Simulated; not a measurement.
Take TaN in the rock salt structure (space group Fm-3m, No. 225; a = 4.418 Å; relaxed with 0.1 eV smearing) as the base. Axes: x, y, z lie along the cube axes.

The change: tensile biaxial strain of 0.83 % in the plane normal to [001], as in epitaxy on a mismatched substrate; the out-of-plane cell vector and the atoms relax.

Levels (PAW): PBE (420 eV, no SOC); r2SCAN (500 eV, no spin-orbit coupling).

The geometry is relaxed with PBE.

```
Item            Result
------------  --------
PBE pressure  -4.1 GPa
```

Task: Predict the pressure from r2SCAN.

Result: The pressure shrinks by 4.82 GPa (-4.1 GPa → -9.0 GPa).

Single points use the geometry relaxed with PBE. Their cutoffs differ, which shifts pressures a little. Stability against distortions was not tested. All final runs are without spin polarisation. This is not the structure that TaN has at room temperature and ambient pressure.
